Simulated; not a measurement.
The reference is Rh in the fcc (Cu type) structure (space group Fm-3m, No. 225; a = 3.832 Å; relaxed with 0.1 eV smearing). Axes: x, y, z lie along the cube axes.

Computed with PBE, no SOC.

For the base:

The shortest interatomic distance is 2.710 Å.

Now apply this change: a pure shear with ε_xy = ε_yx = 0.0200; the atoms relax in the strained cell.

Q: Predict the new stress, energy relative to the base and shortest interatomic distance.

A: The stress (xx, yy, zz, yz, xz, xy; compression positive) amounts to (0.8, 0.8, 0.0, 0.0, 0.0, -7.3) GPa; the energy grows by 13 meV/atom; the shortest interatomic distance shrinks by 0.0542 Å (2.710 Å → 2.655 Å).

Whether these cells are dynamically stable was not tested. The final runs are not spin-polarised.
